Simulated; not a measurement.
# Worked example: self-consistent single point of Mn3Ge (I4mm, 4 atoms in the cell) in the unnamed code

Level of theory: PBEsol, default PAW files made with PBE (plane waves; the unnamed code).

This input was run:

Unnamed-code input:
```yaml
# Mn3Ge
crystal:
  lattice:
    - [0.00000000, 2.87378800, 2.87378800]
    - [2.87378800, 0.00000000, 2.87378800]
    - [2.87378800, 2.87378800, 0.00000000]
  atoms:
    - { symbol: Mn, position: [0.25000000, 0.25000000, 0.25000000], spin: 4.0 }
    - { symbol: Mn, position: [0.75000000, 0.75000000, 0.75000000], spin: 4.0 }
    - { symbol: Mn, position: [0.50869900, 0.50869900, 0.49130100], spin: 4.0 }
    - { symbol: Ge, position: [0.00000000, 0.00000000, 0.00000000] }
basis:
  ecutwfc: 30.9 Ry
kpoints:
  mp_grid: { grid: [5, 5, 5] }
hamiltonian:
  xc: pbesol
  pseudopotentials: { kind: paw }
magnetization:
  spin_polarized: true
scf:
  occupations: { method: fermi_dirac, width: 0.0073 Ry }
output:
  forces: true
  eigenvalues: true
  stress: true
```

The program printed (abridged):

```
WARN dft: RAYON_NUM_THREADS=1 ignored (pool sized by the plan → 1); use --threads N
Pseudopotentials: kind: paw
Pseudopotential: Mn, paw, valence charge 15
Pseudopotential: Ge, paw, valence charge 14
Crystal: 4 atoms, lattice volume = 47.467 Å³
Basis set: ecut = 420.4159175005146 eV, 941 PW (Γ), exchange–correlation on 60×60×60 points (8 copies of the dense FFT grid, shifted against one another)
Bands: 43, of which v1, the nominal top of the filled ones, is band 30 counted from 1 (29 counted from 0)
Symmetry: 8 space group operations
Space group: I4mm (ITA 107), of the structure as read, at distance tolerance 3.6e-5 Å
Magnetic group: BNS 107.227 (UNI 887), of the structure as read, at distance tolerance 3.6e-5 Å
k-points: 18 of 125 (time reversal used)
PAW frozen core: Mn, regenerated for the run's functional, and the local potential with it
PAW frozen core: Ge, regenerated for the run's functional, and the local potential with it
Initial density: superposition of atomic densities (chi_scale 0.1, normalization cell)
Starting moments: Σ|m| = 12 μB on 3 of 4 sites
Initial wavefunctions: pseudopotential atomic-orbital guess
Eigensolver: davidson
Functional: x = pbesol(κ = 0.804, μ = 0.12345679012345678), c = pbesol(β = 0.046)
SCF iter   1: F=—  HF=-15864.519328 eV  |F-HF|=—  |Δ(HF+E_count)|=         —  Δρ=3.22e-1 (↑3.22e-1 ↓2.08e-1)  dr2=5.94e0  dr2_m=3.00e1  M=2.954 μB ∫|m|=3.090 μB  β_m=0.30  ethr=3.10e-3  ⟨swp⟩=5.3  Hψ=5007  notcnv=0
Mixer restart at iter 1: flushing history
all-band conjugate gradients solve this SCF's bands
preconditioner: auto → Kerker (q_TF=auto, 2.829 Å⁻¹)
spin=Collinear: Kerker preconditioning applied to the charge; magnetization (m = ρ↑ − ρ↓) channel mixes plain (no charge-response kernel on spin).
SCF iter   2: F=—  HF=-15859.365146 eV  |F-HF|=—  |Δ(HF+E_count)|=    5.15e0  Δρ=1.86e-1 (↑1.86e-1 ↓1.62e-1)  dr2=6.56e-1  dr2_m=1.31e1  M=3.194 μB ∫|m|=3.351 μB  β_m=0.55  ethr=3.10e-3  ⟨swp⟩=2.6  Hψ=2742  notcnv=0  defer=66
SCF iter   3: F=—  HF=-15860.273862 eV  |F-HF|=—  |Δ(HF+E_count)|=   9.09e-1  Δρ=6.31e-2 (↑6.31e-2 ↓5.09e-2)  dr2=1.45e-1  dr2_m=1.38e0  M=2.728 μB ∫|m|=2.829 μB  β_m=0.62  ethr=1.11e-3  ⟨swp⟩=3.4  Hψ=3059  notcnv=0  defer=66
SCF iter   4: F=—  HF=-15860.377412 eV  |F-HF|=—  |Δ(HF+E_count)|=   1.04e-1  Δρ=4.59e-2 (↑3.22e-2 ↓4.59e-2)  dr2=1.84e-1  dr2_m=6.53e-1  M=1.951 μB ∫|m|=2.408 μB  β_m=0.81  ethr=2.46e-4  ⟨swp⟩=2.1  Hψ=2933  notcnv=0  defer=70
SCF iter   5: F=—  HF=-15860.310258 eV  |F-HF|=—  |Δ(HF+E_count)|=   6.72e-2  Δρ=3.83e-2 (↑3.83e-2 ↓2.40e-2)  dr2=8.76e-2  dr2_m=4.11e-1  M=1.136 μB ∫|m|=4.029 μB  β_m=0.91  ethr=2.46e-4  ⟨swp⟩=2.6  Hψ=2884  notcnv=0  defer=72
SCF iter   6: F=—  HF=-15860.458624 eV  |F-HF|=—  |Δ(HF+E_count)|=   1.48e-1  Δρ=2.42e-2 (↑2.42e-2 ↓1.04e-2)  dr2=3.67e-1  dr2_m=3.59e-2  M=1.072 μB ∫|m|=4.162 μB  β_m=0.74  ethr=1.48e-4  ⟨swp⟩=2.7  Hψ=3307  notcnv=0  defer=74
SCF iter   7: F=—  HF=-15860.387208 eV  |F-HF|=—  |Δ(HF+E_count)|=   7.14e-2  Δρ=2.30e-2 (↑2.16e-2 ↓2.30e-2)  dr2=2.97e-3  dr2_m=2.16e-1  M=1.088 μB ∫|m|=4.300 μB  β_m=0.55  ethr=1.48e-4  ⟨swp⟩=2.7  Hψ=3251  notcnv=0  defer=74
   [... 3 lines left out ...]
SCF iter  11: F=—  HF=-15860.367296 eV  |F-HF|=—  |Δ(HF+E_count)|=   1.17e-4  Δρ=1.37e-4 (↑9.60e-5 ↓1.37e-4)  dr2=1.17e-5  dr2_m=2.53e-6  M=1.059 μB ∫|m|=4.523 μB  β_m=0.95  ethr=2.52e-7  ⟨swp⟩=1.8  Hψ=2082  notcnv=0  defer=74
SCF iter  12: F=—  HF=-15860.367300 eV  |F-HF|=—  |Δ(HF+E_count)|=   3.04e-6  Δρ=7.02e-5 (↑7.02e-5 ↓6.08e-5)  dr2=6.92e-6  dr2_m=1.45e-7  M=1.059 μB ∫|m|=4.523 μB  β_m=0.97  ethr=1.99e-8  ⟨swp⟩=1.8  Hψ=1716  notcnv=0  defer=74
SCF iter  13: F=—  HF=-15860.367300 eV  |F-HF|=—  |Δ(HF+E_count)|=   3.11e-7  Δρ=1.60e-5 (↑1.19e-5 ↓1.60e-5)  dr2=3.65e-7  dr2_m=1.12e-8  M=1.059 μB ∫|m|=4.522 μB  β_m=0.92  ethr=1.17e-8  ⟨swp⟩=1.9  Hψ=1714  notcnv=0  defer=74
SCF iter  14: F=—  HF=-15860.367300 eV  |F-HF|=—  |Δ(HF+E_count)|=   4.24e-8  Δρ=7.95e-6 (↑7.95e-6 ↓7.24e-6)  dr2=9.22e-8  dr2_m=3.14e-10  M=1.059 μB ∫|m|=4.522 μB  β_m=0.88  ethr=6.19e-10  ⟨swp⟩=2.1  Hψ=1952  notcnv=0  defer=74
SCF iter  15: F=—  HF=-15860.367300 eV  |F-HF|=—  |Δ(HF+E_count)|=   4.61e-9  Δρ=4.52e-6 (↑4.52e-6 ↓2.07e-6)  dr2=1.77e-8  dr2_m=7.45e-10  M=1.059 μB ∫|m|=4.522 μB  β_m=0.94  ethr=1.56e-10  ⟨swp⟩=2.0  Hψ=1764  notcnv=0  defer=74
SCF iter  16: F=-15860.367300 eV  HF=-15860.367300 eV  |F-HF|=2.12e-9  |Δ(HF+E_count)|=  8.57e-10  Δρ=1.07e-6 (↑1.07e-6 ↓1.06e-6)  dr2=2.33e-9  dr2_m=6.28e-12  M=1.059 μB ∫|m|=4.522 μB  ethr=3.01e-11  ⟨swp⟩=7.3  Hψ=5498  notcnv=0
SCF 1 converged in 16 iterations: F = -15860.367300 eV  dr2 = 2.33e-9
WARN: the starting moments were not kept: 2 of 3 ended reversed and 1 kept their direction, counting a site from 0.1 μB …
SCF converged after 16 iterations
Magnetization: 1.0590 μB (30.0295 up, 28.9705 down)
Absolute magnetization: 4.5184 μB (∫|ρ↑−ρ↓|, with the PAW one-centre terms)
Spin contamination: 1.3667 ħ² per cell (⟨S²⟩ above its minimum at these occupations)
Per-site moments (μB) at R_I (Å): [(-0.8135861010101881, 1.014851342117273), (-0.8135861010101884, 1.014851342117273), (2.5809510524894734, 1.014851342117273), (0.03884157111111887, 1.0266190328999856)]
Free energy (F): -15860.367300 eV
Harris-Foulkes:  -15860.367300 eV  (|F-HF|=2.12e-9)
Internal energy: -15860.276074 eV  (E = F + TS)
E sigma→0 (E₀):  -15860.321687 eV
Entropy (-TS):   -0.091226 eV (-22.807 meV/atom)
Fermi energy:    18.416732 eV
--- Per-component energies (eV) ---
  E_band       = -563.553250
  E_kinetic    = 1039.870247
  E_local      = -6768.782347  (includes V_loc(G=0)·N_el)
  E_nonlocal   = 1147.077825
  E_hartree    = 2866.908750
  E_xc         = -419.378359
  E_vxc        = -507.810489  (∫ρ·V_xc dr)
  E_paw        = -5790.456651  (= ΣΔE_a)
  E_vpaw       = -1207.725097  (= ΣTr[D̂ρ^β])
  E_aug_tail   = 0.000259  (compensation charges beyond the density's cutoff)
  E_ewald      = -7936.942683
  E_core_change = 1.426887  (= ΣΔE_core)
  E_smearing   = -0.091226  (= −TS)
  E_closure    = 0.000000  (closes the sum)
  Σ components = -15860.367300   (vs F -15860.367300, Δ=0.00e0)
--- Forces (eV/Å), atoms counted from 1 ---
  atom   1  Mn    -0.00000000     0.00000000     0.11456163
  atom   2  Mn     0.00000000    -0.00000000     0.11456163
  atom   3  Mn     0.00000000     0.00000000    -0.30930662
  atom   4  Ge     0.00000000     0.00000000     0.08018707
  max |Σ_I F_I| component: 3.70e-6 eV/Å
--- Stress (GPa, compression-positive) ---
       -8.364419       0.000000      -0.000000
        0.000000      -8.364419       0.000000
       -0.000000       0.000000      -8.365857
  P = ⅓ Tr σ = -8.3649 GPa (-83.649 kbar)
  The stress holds the Pulay correction. Without it, at fixed plane waves, as pw.x and ABINIT print it: P = -8.4145 GPa
--- Band table (eV; the first three rows and the last of 36) ---
  k-point 0 ↑: bands = ["-61.8520", "-59.8594", "-59.8360", "-30.7414", "-30.7395", "-30.7395", "-28.8131", "-28.8131", "-28.8108", "-28.7186", "-28.7186", "-28.7181", "-5.9209", "-5.9208", "-5.9208", "-5.9013", "-5.9012", "6.6061", "14.5850", [...]
  k-point 1 ↑: bands = ["-61.8514", "-59.8576", "-59.8385", "-30.7431", "-30.7413", "-30.7396", "-28.8039", "-28.8035", "-28.7981", "-28.7337", "-28.7263", "-28.7260", "-5.9221", "-5.9204", "-5.9204", "-5.9001", "-5.9000", "7.0989", "13.8112", [...]
  k-point 2 ↑: bands = ["-61.8504", "-59.8523", "-59.8448", "-30.7456", "-30.7440", "-30.7399", "-28.7833", "-28.7826", "-28.7769", "-28.7567", "-28.7457", "-28.7452", "-5.9241", "-5.9197", "-5.9197", "-5.8982", "-5.8982", "8.2478", "12.0786", [...]
  k-point 17 ↓: bands = ["-60.7239", "-60.7187", "-58.9937", "-29.6969", "-29.6911", "-29.6785", "-29.5902", "-29.5858", "-29.5720", "-27.9321", "-27.9091", "-27.9069", "-5.9179", "-5.9104", "-5.9093", "-5.8862", "-5.8808", "8.9768", "12.5057", [...]
```

The run converged in 16 iterations.

The starting cell comes from a database of computed structures (which also holds hypothetical and non-ambient phases and stackings), without a prior relaxation at this level. Its lattice was rescaled by up to half a per cent. One Mn atom was moved a little off its site on purpose, which lowers the symmetry from cubic Fm-3m (Heusler type) to I4mm. This is neither the hexagonal nor the tetragonal phase known for Mn3Ge. The magnetic order is the one reached from the typed start; others were not searched systematically. The run was started ferromagnetic, but two of the three Mn moments reversed, so it ended ferrimagnetic. With a pressure of about -8 GPa the cell is away from its equilibrium volume at this level. The unnamed code's pressure includes its estimate of the finite-basis (Pulay) stress.
